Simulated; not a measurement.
Take ZrS$_{2}$ in the CdI2 type structure (space group P-3m1, No. 164; a = 3.6743 Å, c = 5.8603 Å; layered, stacked along the Cartesian z axis) as the base.

Level of theory: r2SCAN+rVV10, PAW, cutoff 500 eV, without spin-orbit coupling.

For the base:

The volume per atom is 22.84 Å³. The gap character is indirect, K–Γ (87 % along) → L.

One thing is altered: every Zr is replaced by Ti, then cell and atoms are relaxed.

Tabulated Pauling electronegativity and covalent radius: Zr 1.33, 1.75 Å; Ti 1.54, 1.60 Å.

**Question.** Predict the new volume per atom, valence-band top at Γ and gap character.

**Answer.** The volume per atom falls by 3.57 Å³ to 19.27 Å³; the valence-band top at Γ (three highest levels, from the VBM) comes out as 0.00, 0.00, -0.15 eV; the gap character becomes indirect, Γ → L (base: indirect, K–Γ (87 % along) → L).

Whether these cells are dynamically stable was not tested. The final runs are not spin-polarised. The zero or small gap of TiS2 can change with the level of theory.
